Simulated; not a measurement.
This concerns the surface energy of the SnO2(110) slab, the mean of its two faces. Reaction: 4 SnO2 (rutile) → cell A.

Cell A: a slab of SnO2 (rutile, P4₂/mnm) cut along (110), 12 atoms, rectangular cell of 3.24 × 6.83 Å (22.1 Å²), symmetry Pmma, 6.4 Å thick under 16 Å of vacuum, in-plane vectors held at the crystal's; planes from bottom to top: (O | Sn2O2 | O) × 2; all atoms within 0.5 Å of the crystal's sites, so no reconstruction; spin state with PBE: run without spin, k-point mesh 9×5×1.
```xyz
12
Lattice="3.2383 0.0000 0.0000 0.0000 6.8266 0.0000 0.0000 0.0000 22.0624" Properties=species:S:1:pos:R:3 pbc="T T T"
Sn     1.6191     1.7066     8.9836
Sn     0.0000     5.1199     9.5853
O      1.6191     3.8487     9.2086
O      1.6191     6.3912     9.2086
O      0.0000     1.7066     7.8156
O      0.0000     1.7066    10.4767
Sn     1.6191     5.1199    13.0788
Sn     0.0000     1.7066    12.4771
O      1.6191     0.4354    12.8538
O      1.6191     2.9779    12.8538
O      0.0000     5.1199    11.5857
O      0.0000     5.1199    14.2469
```

Reference: SnO2 (rutile, P4₂/mnm), 6 atoms in the cell, a perfect crystal on lattice vectors that match the other cells', k-point mesh 9×5×9 on the run's own vectors.

Plane-wave PAW calculations with the program, its default PAW set, cutoff 420 eV, 500 eV for r2SCAN. The structures are at rest with PBE, within the held lattices; other levels are single points on them. HSE06 runs on coarser k-point meshes, mended by the PBE difference between the two meshes. Neutral cells; Fermi-Dirac smearing of at most 0.05 eV in the solids, energies taken to zero width. The lattices are those relaxed with PBE, so at other levels the solids can be strained, which adds to the spread. A dispersion term (D3(BJ), or D4 for r2SCAN) was computed beside these levels and is taken off wherever the name lacks it. Nuclei at rest; no vibrational terms. No structure search was made; lower ones may exist. The runs are scalar-relativistic, without spin-orbit coupling. Values are for this thin slab of two O | Sn2O2 | O layers; thicker slabs can give a different surface energy.

Question: What is the computed value (HSE06)?

Answer: 1.09 J/m², for 4 SnO2 (rutile) → cell A.

Question: What does r2SCAN give, and how far is it from HSE06?

Answer: 
```tsv
Level	value (J/m²)	less HSE06
r2SCAN	1.20	0.11
```

These two levels differ by 0.11 J/m²: HSE06 gives 1.09, r2SCAN 1.20.
